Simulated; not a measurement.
Start from MoS2 in the 3R-MoS2 type structure (space group R3m, No. 160; a = 3.1531 Å, c = 17.9913 Å (hexagonal axes); layered, stacked along the Cartesian z axis).

The values are results of PBE-D3(BJ) (PAW; 420 eV plane waves; no spin-orbit coupling), not measurements.

Base values:

| Quantity | Result |
|---|---|
| Smallest direct gap | 1.77 eV |

It is then changed as follows: the cell is scaled by 0.9863 in all directions; the atoms relax in the strained cell.

Problem. Estimate the effect on the smallest direct gap.

Solution. The smallest direct gap increases by 0.155 eV, from 1.77 eV to 1.92 eV.

Problem. Estimate the mean deformation potential ΔEg/Δln V of the fundamental gap, which is indirect here.

Solution. The mean deformation potential ΔEg/Δln V of the indirect fundamental gap amounts to +2.2 eV: this gap narrows on compression, from 0.77 eV to 0.68 eV, while the smallest direct gap widens.

Problem. What happens to the largest internal atomic displacement?

Solution. The largest internal atomic displacement is 0.033 Å.

Whether these cells are dynamically stable was not tested.
